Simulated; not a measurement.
Base system: SnS2 in the CdI2 type structure (space group P-3m1, No. 164; a = 3.669 Å, c = 5.806 Å; layered, stacked along the Cartesian z axis).

All numbers come from PBE-D3(BJ) (PAW, scalar-relativistic without spin-orbit coupling).

Base values:

- Density = 4.48 g/cm³
- Band gap = 1.27 eV

Now apply this change: the layers are restacked (two layers a cell, second turned by 180° and shifted by a/√3 one way, start P6_3mc; a/√3 is a third of the long diagonal of a hexagonal layer's cell, and shifts in brackets are in units of the in-plane vectors) and relaxed.

Starting cell:

```yaml
crystal:
  lattice:
    - [-1.83470, -3.17779, 0.00000]
    - [-1.83470, 3.17779, 0.00000]
    - [0.00000, 0.00000, -11.61242]
  atoms:
    - { symbol: S, position: [0.66667, 0.33333, 0.00000] }
    - { symbol: Sn, position: [0.00000, 0.00000, 0.87270] }
    - { symbol: S, position: [0.33333, 0.66667, 0.74540] }
    - { symbol: S, position: [0.66667, 0.33333, 0.50000] }
    - { symbol: Sn, position: [0.33333, 0.66667, 0.37270] }
    - { symbol: S, position: [0.00000, 0.00000, 0.24540] }
```

Q: Predict the new density.

A: The density shrinks by 0.01 g/cm³ to 4.47 g/cm³.

Q: What does the calculation give for the band gap after the change?

A: The band gap falls by 0.20 eV (1.27 eV → 1.07 eV).

Q: How does this affect the gap character?

A: The gap character (in this cell's own zone, which can be folded) amounts to indirect, K–Γ (87 % along) → M.

Q: Estimate the effect on the energy relative to the base.

A: The energy stays essentially unchanged.

Gaps are Kohn–Sham eigenvalue differences; semilocal functionals usually give less than the measured gap. Whether these cells are dynamically stable was not tested. Labels are those of the standard path for the cell's own space group.
